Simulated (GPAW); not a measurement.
Convergence series on BAs (F-43m, 2 atoms in the cell)

```
CELL_PARAMETERS angstrom
      0.00000     2.41083     2.41083
      2.41083     0.00000     2.41083
      2.41083     2.41083     0.00000
ATOMIC_POSITIONS crystal
  B  0.25000 0.25000 0.25000
  As 0.00000 0.00000 0.00000
```

Method: PBE, GPAW PAW datasets PBE (gpaw-data 1.0.1) (plane waves; GPAW).

The starting cell comes from a database of computed structures (which also holds hypothetical and non-ambient phases and stackings), without a prior relaxation at this level. Its lattice was rescaled by a random factor within 2.5 % of one.

Held fixed: mode = pw; xc = PBE; kpts = 6 6 6; mesh shift (steps) = 0.5 0.5 0.5; occupations.name = fermi-dirac; occupations.width = 0 eV; nbands = -8; convergence.bands = -6; symmetry.symmorphic = false; symmetry.tolerance = 0.0005; maxiter = 100.

ΔF is the free energy per atom less that of the last row (1900 eV).

```tsv
ecut	ΔF (meV/atom)	pressure (GPa)	gap on the mesh (eV)	plane waves
380 eV	22.6	-1.37	1.731	495
475 eV	9.6	-0.60	1.732	668
570 eV	7.7	-0.53	1.732	888
665 eV	5.9	-0.57	1.732	1100
760 eV	3.9	-0.58	1.731	1345
855 eV	2.3	-0.56	1.731	1601
950 eV	1.16	-0.53	1.731	1880
1090 eV	0.39	-0.50	1.730	2305
1235 eV	0.10	-0.48	1.730	2771
1425 eV	0.01	-0.48	1.730	3455
1660 eV	0.00	-0.47	1.730	4323
1900 eV	0.00	-0.47	1.730	5284
```

Energy within 2 meV/atom of the last row: from ecut = 950 eV on; the one before it is off by 2.3 meV/atom.

Pressure within 0.2 GPa of the last row: from ecut = 475 eV on. The value it settles on is -0.5 GPa at this level of theory and with the other settings as held.

Gaps are taken between levels on the mesh. The shifted mesh misses Γ, where the valence band has its top, so they lie well above the true PBE gap; only their change with ecut is meaningful here.
